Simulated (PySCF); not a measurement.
PySCF 2.14.0, HF/cc-pvtz, df: CN(C)C[Si@H]1C=N[SiH2]1, 20 atoms. The geometry is a generated start, not checked to be a minimum at this level.

```
Item                          Result
-------------------  ---------------
task                          energy
method                            hf
basis                        cc-pvtz
two-electron scheme  density fitting
mf.init_guess        minao (default)
mf.DIIS              CDIIS (default)
mf.diis_space            8 (default)
mf.conv_tol          1e-09 (default)
basis functions                  416
```

On 4 threads, 1 BLAS thread. Build: conda-forge: OpenMP (GNU), OpenBLAS with its own threads, libcint, Libxc. Single runs; times are not shown.

Values of mol.max_memory tried: 8000 MB, 4000 MB, 2000 MB, 1000 MB, 500 MB, 300 MB, 200 MB.

Problem. Which of these memory settings still run, and by which path?

Solution. It runs down to 200 MB, the lowest tried, with the same result. At 8000 MB: fitted integrals in memory. From 500 MB down: fitted integrals in a file.

| mol.max_memory | path | peak memory |
|---|---|---|
| 8000 MB | fitted integrals in memory | 1.5 GiB |
| 4000 MB | fitted integrals in memory | 1.5 GiB |
| 2000 MB | fitted integrals in memory | 1.2 GiB |
| 1000 MB | fitted integrals in memory | 0.87 GiB |
| 500 MB | fitted integrals in a file | 0.31 GiB |
| 300 MB | fitted integrals in a file | 0.23 GiB |
| 200 MB | fitted integrals in a file | 0.18 GiB |

Peak memory is the kernel's count for the largest process, libraries included and scratch files not.
